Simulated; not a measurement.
# A computed series for SnS2: element substitutions

The parent structure is SnS2 in a hypothetical rutile structure, not its real layered one (space group P4_2/mnm, No. 136; a = 6.070 Å, c = 3.788 Å).

Each row replaces one element on all its sites; cell and atoms are relaxed.

All numbers come from DFT with PBEsol, PAW potentials and a 420 eV plane-wave cutoff, scalar-relativistic without spin-orbit coupling.

Candidates:
(a) S → Se
(b) Sn → Ir
(c) Sn → C

Before the change:

- Lattice parameter a = 6.070 Å

Q: Order them by lattice parameter a, highest first.

A: (c) Sn → C (6.466 Å), (a) S → Se (6.416 Å), (b) Sn → Ir (5.296 Å)

The carbon case doesn't stay rutile: it keeps the space group, but each C ends with four S neighbours in one plane instead of six around it, in chains along c. Its large a comes from the gaps between these chains, not from a large atom. Such gaps depend on dispersion forces, which PBEsol lacks, so the narrow lead of (c) over (a) could change with a dispersion correction.

A substituted structure is a hypothetical phase: it was relaxed in the symmetry of its start and not tested for stability.
